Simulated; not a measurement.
Starting structure for Pt on the (100) surface of silicon (2x1 dimers with OH on every atom; a constructed slab, bottom: dihydride, held), one in a cell of 60 Å², started at the site 'top H #2'.

```xyz
49
Lattice="7.7357 0.0000 0.0000 0.0000 7.7357 0.0000 0.0000 0.0000 32.0000" Properties=species:S:1:pos:R:3 pbc="T T T"
Si     1.9339     0.0000    10.6372
Si     1.9339     3.8679    10.6372
Si     5.8018     0.0000    10.6372
Si     5.8018     3.8679    10.6372
Si     1.9339     1.9339    12.0047
Si     1.9339     5.8018    12.0047
Si     5.8018     1.9339    12.0047
Si     5.8018     5.8018    12.0047
Si    -0.0140     1.9339    13.3676
Si    -0.0140     5.8018    13.3676
Si     3.8819     1.9339    13.3671
Si     3.8819     5.8018    13.3671
Si    -0.0325     0.0000    14.7324
Si    -0.0325     3.8679    14.7324
Si     3.9010     0.0000    14.7314
Si     3.9010     3.8679    14.7314
Si     1.9350     0.0000    16.0201
Si     1.9350     3.8679    16.0201
Si     5.8015     0.0000    16.1710
Si     5.8015     3.8679    16.1710
Si     1.9327     1.9339    17.3554
Si     1.9327     5.8018    17.3554
Si     5.8002     1.9339    17.5680
Si     5.8002     5.8018    17.5680
Si     0.0823     1.9339    18.8348
Si     0.0823     5.8018    18.8348
Si     3.7826     1.9339    18.8383
Si     3.7826     5.8018    18.8383
Si     0.7090     0.0000    20.0520
Si     0.7090     3.8679    20.0520
Si     3.1323     0.0000    20.0496
Si     3.1323     3.8679    20.0496
H      3.0709     0.0000     9.6897
H      3.0709     3.8679     9.6897
H      0.7970     0.0000     9.6897
H      0.7970     3.8679     9.6897
H      6.9388     0.0000     9.6897
H      6.9388     3.8679     9.6897
H      4.6648     0.0000     9.6897
H      4.6648     3.8679     9.6897
O      0.1426     0.0000    21.6373
O      0.1426     3.8679    21.6373
H      0.8502     0.0000    22.3023
H      0.8502     3.8679    22.3023
O      3.5023     0.0000    21.6929
O      3.5023     3.8679    21.6929
H      4.4416     0.0000    21.9351
H      4.4416     3.8679    21.9351
Pt     4.4416     0.0000    23.6422
```

Method: PBE (plane waves to 420 eV, PAW).

Set-up: 49 atoms, 12.6 Å thick at the start with caps and adatoms under the adsorbate (thin: gaps and levels are the slab's own); mesh 3x3x1; 0.01 eV smearing; dipole correction on; 24 atoms held, the rest relaxed; symmetry of the start imposed; spin-polarised, no spin-orbit, no U, no dispersion correction. Held atoms (counted from 1): 1, 2, 3, 4, 5, 6, 7, 8, 9, 10, 11, 12, 13, 14, 15, 16, 33, 34, 35, 36, 37, 38, 39, 40.

Question: Which atoms move most when this structure relaxes, how far, and what energy is gained?

Answer: the energy falls by 1.29 eV. The run ends with a moment of 0.0 μB a cell. At the end it is bonded to O. In PBE it is, or lies within 0.03 eV of, the lowest of the starts that converged. Moves over a fifth of the largest (Å, atoms counted from 1):

| atom | Δx | Δy | Δz |
|---|---|---|---|
| Pt49 | -1.81 | 0.00 | -0.39 |

Path of the relaxation:

| step | E − E_final (eV) | largest force component (eV/Å) |
|---|---|---|
| 1 | 1.285 | 3.257 |
| 3 | 0.950 | 1.048 |
| 6 | 0.611 | 0.792 |
| 8 | 0.334 | 0.845 |
| 10 | 0.103 | 0.309 |
| 12 | 0.010 | 0.148 |
| 15 | 0.000 | 0.056 |
| 17 | 0.000 | 0.020 |
